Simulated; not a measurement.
Worked calculations on one periodic cell of amorphous Al$_{54}$N$_{54}$: Al54N54, 108 atoms, volume 1206.6 Å³, made by a melt-quench on the CHGNet potential and relaxed with DFT. Level of theory: PBE, scalar-relativistic without spin-orbit coupling (plane waves to 420 eV, PAW). Sampling: a 2×2×2 Γ-centred mesh; Fermi-Dirac width 0.02 eV; no spin polarisation. The cell is small and was quenched far faster than a real film, so it is one sample of the glass.

Problem. What are its mass density and number density?

Solution. Mass: 54 × 26.982 + 54 × 14.007 = 2213.4 u. With 1 u/Å³ = 1.66054 g/cm³ the density is 2213.4 × 1.66054 / 1206.6 = 3.05 g/cm³; the number density is 108 / 1206.6 = 0.0895 atoms/Å³.

Total energies at the same level (extrapolated to zero smearing): the glass cell -49874.780 eV at 0.9 GPa; wurtzite AlN, relaxed, -1848.5080 eV for 4 atoms.

Problem. How much energy would crystallisation to that phase release at 0 K?

Solution. Per atom: -49874.780/108 − (-1848.5080/4) = -461.8035 − (-462.1270) = +0.323 eV. A formula unit has 2 atoms, so this is 0.647 eV, or 62 kJ/mol (1 eV = 96.485 kJ/mol). Slower cooling tends to lower it.

Problem. Count formal charges (Al +3, N -3). What does the count lead one to expect at the Fermi level, and what does the calculation give?

Solution. 54 × (+3) + 54 × (-3) = 0. The charges balance, so the anion-derived valence states can be full and a gap can open. The calculation finds a gap of 1.76 eV between the highest filled and lowest empty level on this mesh. The cell has 1 cation-cation bonds.

Four energies for an added electron at PBE on the zone centre alone (charged cells in a uniform background, spin-polarised): neutral at the neutral geometry -49874.515 eV; charged at the neutral geometry -49865.423 eV; charged and relaxed -49865.492 eV; neutral at the charged geometry -49874.380 eV.

Problem. Find the two relaxation energies and their sum, the reorganisation energy.

Solution. On charging: -49865.423 − (-49865.492) = 0.07 eV. On discharging: -49874.380 − (-49874.515) = 0.13 eV. The sum is 0.20 eV. Each difference is between equal charges, so the background's constant drops out. The carrier's level spreads over 43 atoms' worth; the sum and the spread are to be read together: a spread-out carrier moves atoms little.

Four energies for a hole at PBE on the zone centre alone (charged cells in a uniform background, spin-polarised): neutral at the neutral geometry -49874.515 eV; charged at the neutral geometry -49881.545 eV; charged and relaxed -49881.777 eV; neutral at the charged geometry -49874.064 eV.

Problem. Find the two relaxation energies and their sum, the reorganisation energy.

Solution. On charging: -49881.545 − (-49881.777) = 0.23 eV. On discharging: -49874.064 − (-49874.515) = 0.45 eV. The sum is 0.68 eV. Each difference is between equal charges, so the background's constant drops out. The carrier's level spreads over 3 atoms' worth; a large sum goes with a carrier that has localised and pulled its neighbours along.
